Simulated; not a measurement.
Consider this model of silicon, Ga interstitial. The frame is taken from a snapshot of dynamics held at 600 K (mean kinetic temperature of the stretch 563 K), run with the CHGNet potential and a short-range wall. The name is that of the starting crystal, which the dynamics can distort; the cell is held at a set size, which can lie a per cent or two off the relaxed lattice, and any defect was built in by hand and is neutral. The stretch lasted under a few ps.

```yaml
crystal:
  lattice:
    - [10.84504, 0.00000, 0.00000]
    - [0.00000, 10.84504, 0.00000]
    - [0.00000, 0.00000, 10.84504]
  atoms:
    - { symbol: Si, position: [0.00301, 0.97680, 0.25155] }
    - { symbol: Si, position: [0.12631, 0.38123, 0.12507] }
    - { symbol: Si, position: [0.98837, 0.24890, 0.99263] }
    - { symbol: Si, position: [0.09758, 0.12909, 0.37581] }
    - { symbol: Si, position: [0.24958, 0.00782, 0.97132] }
    - { symbol: Si, position: [0.38201, 0.36587, 0.36555] }
    - { symbol: Si, position: [0.23646, 0.25117, 0.24143] }
    - { symbol: Si, position: [0.34796, 0.11983, 0.09754] }
    - { symbol: Si, position: [0.99757, 0.00233, 0.73635] }
    - { symbol: Si, position: [0.12420, 0.38619, 0.61631] }
    - { symbol: Si, position: [0.99796, 0.25649, 0.51430] }
    - { symbol: Si, position: [0.11713, 0.13831, 0.86547] }
    - { symbol: Si, position: [0.23103, 0.02267, 0.48673] }
    - { symbol: Si, position: [0.36575, 0.38066, 0.86641] }
    - { symbol: Si, position: [0.24216, 0.24461, 0.72474] }
    - { symbol: Si, position: [0.36601, 0.12658, 0.60046] }
    - { symbol: Si, position: [0.98127, 0.48615, 0.24945] }
    - { symbol: Si, position: [0.11920, 0.87417, 0.10247] }
    - { symbol: Si, position: [0.99330, 0.75297, 0.99309] }
    - { symbol: Si, position: [0.11249, 0.62322, 0.35245] }
    - { symbol: Si, position: [0.25225, 0.51583, 0.01289] }
    - { symbol: Si, position: [0.35911, 0.89289, 0.34618] }
    - { symbol: Si, position: [0.24308, 0.75303, 0.22491] }
    - { symbol: Si, position: [0.40452, 0.62856, 0.14542] }
    - { symbol: Si, position: [0.00796, 0.52014, 0.76555] }
    - { symbol: Si, position: [0.14221, 0.88924, 0.63947] }
    - { symbol: Si, position: [0.01536, 0.75493, 0.51851] }
    - { symbol: Si, position: [0.14114, 0.63634, 0.88769] }
    - { symbol: Si, position: [0.23923, 0.51250, 0.48097] }
    - { symbol: Si, position: [0.38818, 0.87505, 0.87197] }
    - { symbol: Si, position: [0.27544, 0.71488, 0.74438] }
    - { symbol: Si, position: [0.39156, 0.58266, 0.61396] }
    - { symbol: Si, position: [0.49427, 0.99554, 0.22229] }
    - { symbol: Si, position: [0.63262, 0.37187, 0.11912] }
    - { symbol: Si, position: [0.48922, 0.25958, 0.00984] }
    - { symbol: Si, position: [0.62954, 0.11206, 0.37398] }
    - { symbol: Si, position: [0.75688, 0.01656, 0.99210] }
    - { symbol: Si, position: [0.85854, 0.36242, 0.37681] }
    - { symbol: Si, position: [0.74637, 0.23590, 0.23973] }
    - { symbol: Si, position: [0.88438, 0.11392, 0.12464] }
    - { symbol: Si, position: [0.48755, 0.98197, 0.72376] }
    - { symbol: Si, position: [0.61632, 0.35761, 0.64080] }
    - { symbol: Si, position: [0.49630, 0.25188, 0.49378] }
    - { symbol: Si, position: [0.60239, 0.12029, 0.86703] }
    - { symbol: Si, position: [0.76006, 0.98826, 0.51185] }
    - { symbol: Si, position: [0.87310, 0.38080, 0.88979] }
    - { symbol: Si, position: [0.73935, 0.25263, 0.77235] }
    - { symbol: Si, position: [0.86362, 0.14356, 0.65220] }
    - { symbol: Si, position: [0.52687, 0.49678, 0.25654] }
    - { symbol: Si, position: [0.63445, 0.88698, 0.11779] }
    - { symbol: Si, position: [0.52006, 0.75512, 0.01757] }
    - { symbol: Si, position: [0.62017, 0.63114, 0.41453] }
    - { symbol: Si, position: [0.76566, 0.49495, 0.02073] }
    - { symbol: Si, position: [0.88120, 0.86495, 0.39087] }
    - { symbol: Si, position: [0.74757, 0.74014, 0.27818] }
    - { symbol: Si, position: [0.86403, 0.62823, 0.13281] }
    - { symbol: Si, position: [0.50521, 0.49848, 0.76297] }
    - { symbol: Si, position: [0.65011, 0.87693, 0.64992] }
    - { symbol: Si, position: [0.48008, 0.75920, 0.53899] }
    - { symbol: Si, position: [0.63832, 0.61502, 0.88705] }
    - { symbol: Si, position: [0.74585, 0.48428, 0.51193] }
    - { symbol: Si, position: [0.88325, 0.88251, 0.85437] }
    - { symbol: Si, position: [0.75918, 0.74099, 0.76044] }
    - { symbol: Si, position: [0.88609, 0.62252, 0.63252] }
    - { symbol: Ga, position: [0.26179, 0.75881, 0.47996] }
```

These are PBE, scalar-relativistic without spin-orbit coupling (plane waves to 420 eV, PAW) values and carry that method's errors. Sampling: a 2×2×2 Γ-centred mesh; Fermi-Dirac width 0.02 eV; collinear spin, started from a total moment of 1 μB (the moments died out).

### Question
What static pressure (without the ions' kinetic part) does the frame have on this sampling and cutoff?

### Answer
37.7 kbar

### Question
Give the DFT forces beside those of the CHGNet potential, and the mean absolute difference of the components.

### Answer

```tsv
atom	Fx	Fy	Fz	Fx CHGNet	Fy CHGNet	Fz CHGNet
Si1	-0.48	1.03	-0.05	-0.28	0.57	-0.06
Si2	-1.38	0.14	-0.90	-0.85	0.08	-0.49
Si3	1.87	-0.09	1.66	1.09	-0.09	0.97
Si4	0.19	0.71	-1.41	0.13	0.44	-0.85
Si5	-1.89	-2.08	-1.07	-1.33	-1.49	-0.66
Si6	-1.26	1.43	-0.84	-0.63	0.81	-0.46
Si7	0.75	-1.30	0.91	0.43	-0.68	0.44
Si8	2.24	1.87	3.27	1.59	1.35	2.00
Si9	0.56	1.61	0.71	0.37	0.90	0.32
Si10	-0.01	1.08	0.81	-0.06	0.55	0.48
Si11	-1.86	-0.25	-0.54	-1.00	-0.11	-0.38
Si12	-0.10	-0.78	-0.83	0.06	-0.45	-0.57
Si13	0.80	-1.88	-0.20	0.39	-1.09	-0.17
Si14	-0.70	-0.63	1.01	-0.28	-0.31	0.62
Si15	0.52	1.10	1.39	0.20	0.77	0.82
Si16	1.09	-0.48	1.10	0.57	-0.21	0.66
Si17	0.23	0.26	-0.35	0.25	0.35	-0.10
Si18	1.02	1.13	0.18	0.54	0.60	0.18
Si19	-0.85	-0.42	-0.27	-0.35	-0.25	-0.14
Si20	-0.55	0.68	0.35	-0.29	0.20	-0.01
Si21	1.60	-0.96	0.25	0.85	-0.66	0.19
Si22	0.58	0.65	0.41	0.14	0.54	-0.15
Si23	0.46	-0.80	0.47	0.28	-0.20	0.26
Si24	-1.52	-0.14	-1.08	-0.81	0.02	-0.51
Si25	0.37	-2.12	0.19	0.21	-1.18	-0.05
Si26	0.61	-1.33	-0.60	0.30	-0.46	-0.30
Si27	-0.36	-0.43	-0.73	-0.29	-0.29	-0.34
Si28	-1.12	0.16	-0.39	-0.55	0.11	-0.33
Si29	1.03	-2.05	-0.26	0.40	-1.09	-0.14
Si30	-0.41	-1.89	0.13	-0.27	-0.93	0.15
Si31	-0.14	2.17	0.54	-0.07	0.94	0.37
Si32	-0.92	0.97	0.10	-0.38	0.46	0.05
Si33	-0.19	1.92	0.81	-0.33	1.09	0.64
Si34	-0.53	-0.50	0.92	-0.46	-0.50	0.69
Si35	-0.40	-0.67	-1.77	-0.31	-0.40	-1.01
Si36	-0.99	-0.23	-0.03	-0.49	-0.06	-0.06
Si37	-0.75	-1.26	-1.22	-0.36	-0.73	-0.64
Si38	0.49	-0.12	0.13	0.35	-0.05	0.09
Si39	0.37	-0.16	0.64	0.22	-0.13	0.49
Si40	0.18	0.37	0.55	-0.07	0.22	0.25
Si41	0.28	2.05	0.63	-0.04	1.17	0.44
Si42	0.17	1.12	-0.89	0.03	0.71	-0.47
Si43	1.39	-0.94	0.22	0.82	-0.60	0.00
Si44	-0.16	0.09	0.99	0.08	0.07	0.51
Si45	-0.15	2.08	-0.29	-0.12	1.16	-0.14
Si46	0.34	0.56	-2.18	0.30	0.20	-1.36
Si47	-0.26	0.43	0.78	-0.14	0.17	0.38
Si48	0.86	-1.30	-2.47	0.53	-0.72	-1.48
Si49	-0.61	0.05	1.39	-0.51	0.05	0.69
Si50	2.21	-0.52	1.26	1.34	-0.29	0.68
Si51	-1.00	-0.90	-2.16	-0.67	-0.63	-1.33
Si52	-0.44	-0.37	-0.84	-0.01	-0.30	-0.58
Si53	-1.58	0.23	-1.47	-1.11	0.28	-0.86
Si54	0.41	-0.24	-0.39	0.27	-0.07	-0.21
Si55	-0.56	1.03	-1.04	-0.27	0.58	-0.56
Si56	1.53	1.26	1.00	1.00	0.79	0.76
Si57	0.97	-0.75	0.24	0.56	-0.59	0.22
Si58	-1.44	-0.73	-1.17	-0.74	-0.43	-0.86
Si59	2.33	0.71	-1.30	1.06	0.35	-0.54
Si60	-0.38	0.63	0.52	-0.21	0.42	0.27
Si61	0.13	0.69	0.81	0.00	0.40	0.45
Si62	-0.96	-0.42	2.34	-0.54	-0.30	1.43
Si63	0.15	-0.76	0.08	0.12	-0.47	0.07
Si64	-0.94	-0.11	-0.89	-0.43	0.01	-0.36
Ga65	-0.85	-0.60	0.83	-0.24	-0.59	0.59
```
(forces in eV/Å)
Mean absolute difference 0.364 eV/Å against an r.m.s. DFT component of 1.04 eV/Å.
